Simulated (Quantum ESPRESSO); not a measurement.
A working Quantum ESPRESSO input for Rb3Na (Pm-3m, 4 atoms in the cell) (DFT, LDA (PZ), plane waves, GBRV 1.5 ultrasoft (LDA) pseudopotentials):

```fortran
&CONTROL
   calculation = 'scf'
   prefix = 'pwscf'
   outdir = './out'
   pseudo_dir = './'
   tprnfor = .true.
   tstress = .true.
/
&SYSTEM
   ibrav = 1
   celldm(1) = 12.7756824381
   nat = 4
   ntyp = 2
   ecutwfc = 40
   ecutrho = 200
   occupations = 'smearing'
   smearing = 'cold'
   degauss = 0.0099958
/
&ELECTRONS
   conv_thr = 1.0d-10
   mixing_beta = 0.7
/
ATOMIC_SPECIES
Rb    85.4678  rb_lda_v1.uspp.F.UPF
Na    22.9898  na_lda_v1.5.uspp.F.UPF
ATOMIC_POSITIONS {angstrom}
Rb    0.0000000000    3.3803000000    3.3803000000
Rb    3.3803000000    0.0000000000    3.3803000000
Rb    3.3803000000    3.3803000000    0.0000000000
Na    0.0000000000    0.0000000000    0.0000000000
K_POINTS {automatic}
7 7 7  0 0 0
```

The run converged in 10 iterations: free energy E − TS -3468.1634 eV; Fermi level (on the code's own zero) 1.67 eV; pressure -0.55 GPa. Each of these slips is then made, one at a time:

(1)
```diff
+   electron_maxstep = 5
```

(2)
```diff
-Na    0.0000000000    0.0000000000    0.0000000000
+Na1    0.0000000000    0.0000000000    0.0000000000
```

Task: Predict the outcome of each change.

Result: 
(1) An iteration limit that is too low. The run ended unconverged after 5 iterations.

(2) An atom label that is not in the list of species. The program stopped before any SCF iteration.
```
Error in routine read_cards (4):
species Na1 in ATOMIC_POSITIONS is nonexistent
```

The starting cell comes from a database of computed structures (which also holds hypothetical and non-ambient phases and stackings), without a prior relaxation at this level.

Left out of this page: 4 runs of the series outside the window shown, repeating another row's setting, or not comparable.
